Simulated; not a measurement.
# A computed series for KNbO3: response to strain

Start from KNbO₃ (space group P4mm, No. 99; a = 3.969 Å, c = 4.067 Å). Axes: x, y, z lie along a, b, c of the conventional cell.

Strains are applied to the cell and any free atomic positions relax; under biaxial strain the out-of-plane vector relaxes too; under stress the whole cell relaxes.

All numbers come from PBEsol, PAW, 420 eV (without spin-orbit coupling).

Candidates:
(a) biaxial strain −1.03 %, plane normal [001], relaxed out of plane
(b) uniaxial stress, 8 GPa compression along z
(c) isotropic strain +0.93 %

Notes on the quantities. energy relative to the base: free energy F.

Task: Order them by energy relative to the base, lowest first.

Result: (a) biaxial strain −1.03 %, plane normal [001], relaxed out of plane (+3.2 meV/atom), (c) isotropic strain +0.93 % (+4.6 meV/atom), (b) uniaxial stress, 8 GPa compression along z (+10 meV/atom)

Beyond what the load breaks, stability against distortions was not tested. This is not the structure that KNbO3 has at room temperature and ambient pressure.
